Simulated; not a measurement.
Band offset of InP/MgSe (110) on InP by the potential line-up, from a (110) superlattice of 7 layers of InP and 7 of MgSe (both in the zinc blende type), in-plane lattice that of InP; the cell holds In7P7Mg7Se7 (MgSe held in this type, which need not be the stable form). Offsets are the edge of MgSe less that of InP.

Values marked by level come from PBE (plane waves to 420 eV, PAW); HSE06 (plane waves to 420 eV, PAW). Geometries and values that name no level are of the first. No spin–orbit coupling; PBE gaps are too small against experiment. Its k-point mesh 6×4×1, Fermi–Dirac width 0.01 eV. HSE06 ran on meshes of its own (5×4×5); its edges and gaps are taken over the mesh and over extra points off it, mostly where PBE has its edges.

| quantity (eV) | InP | MgSe |
|---|---|---|
| valence edge over the bulk's mean potential (HSE06) | 2.807 | -0.339 |
| conduction edge over the same (HSE06) | 3.991 | 3.168 |

In the superlattice the mean electrostatic potential energy in MgSe lies +1.710 eV against that in InP (PBE).

Work out the offsets and the type of alignment.

Valence: -0.339 − (2.807) + (+1.710) = -1.44 eV. Conduction: 3.168 − (3.991) + (+1.710) = +0.89 eV. The junction is type I (straddling).
